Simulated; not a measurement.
## Response to strain in Mg

Consider Mg in the hcp (Mg type) structure (space group P6_3/mmc, No. 194; a = 3.1952 Å, c = 5.1966 Å; relaxed with 0.1 eV smearing). Axes: x lies along a and z along c of the hexagonal cell.

Strains are applied to the cell and any free atomic positions relax; under biaxial strain the out-of-plane vector relaxes too.

All numbers come from an electronic-structure code, PBE, PAW, cutoff 420 eV, scalar-relativistic without spin-orbit coupling.

Notes on the quantities. pressure: mean of the normal stresses, compression positive; energy relative to the base: free energy F.

| change | pressure | energy relative to the base | volume per atom |
|---|---|---|---|
| base | 0.0 GPa | 0 meV/atom | 22.97 Å³ |
| biaxial strain +0.76 %, plane normal [001], relaxed out of plane | -0.4 GPa | – | 23.21 Å³ |
| isotropic strain +2.99 % | -2.7 GPa | +19 meV/atom | 25.10 Å³ |
| uniaxial strain ε_zz = +1.87 % | -0.6 GPa | +1.6 meV/atom | 23.40 Å³ |
| tensor shear ε_xz = +0.56 % | 0.0 GPa | +0.2 meV/atom | 22.97 Å³ |

Whether these cells are dynamically stable was not tested.
